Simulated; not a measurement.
Relaxation of the outer planes of the (11-20) surface of WC-type MoN in its 1x1 cell (cut with top plane Mo + N, bottom plane Mo + N), outermost plane spacing 1.44 Å in the ideal cut.

All values below come from PBE (plane waves to 420 eV, PAW).

Slab: 16 atoms, Mo8N8, 10.1 Å thick at the start (thin: gaps and levels are the slab's own); k 13x8x1, smearing 0.1 eV, dipole-corrected; all atoms relaxed; start symmetry kept, larger cells not searched; no spin, no spin-orbit, no U.

```json
[
 {"plane": "1", "atoms": "N + Mo", "bulk spacing to the next (Å)": "1.436", "relaxed spacing (Å)": "1.274", "change (%)": "-11.3", "rumpling (Å)": "0.11 (N outermost)"},
 {"plane": "2", "atoms": "N + Mo", "bulk spacing to the next (Å)": "1.436", "relaxed spacing (Å)": "1.477", "change (%)": "2.9", "rumpling (Å)": "0.02 (Mo outermost)"}
]
```
